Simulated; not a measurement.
We consider rutile IrO2, described by r²SCAN (plane waves, PAW).

A relaxed, unreconstructed slab of the (110) face has 24 atoms, two equal faces of 20.065 Å² each and an energy of -104663.8358 eV. A bulk cell of 12 atoms with the same orientation and in-plane k mesh has -52334.1493 eV. Energies are extrapolated to zero smearing.

Run with plane-wave cutoff 500 eV, 14×8×1 k mesh (along the axes of the cell as run), Fermi–Dirac smearing 0.05 eV, scalar-relativistic PAW data made under PBE.

Worked out: γ = (E_slab − N E_bulk per atom)/2A = [-104663.8358 − 24 × (-52334.1493/12)]/(2 × 20.065) = 0.1112 eV/Å². With 16.022 J/m² per eV/Å² this is 1.78 J/m², or 2.23 eV per surface cell and face.

The program is a first-principles code.
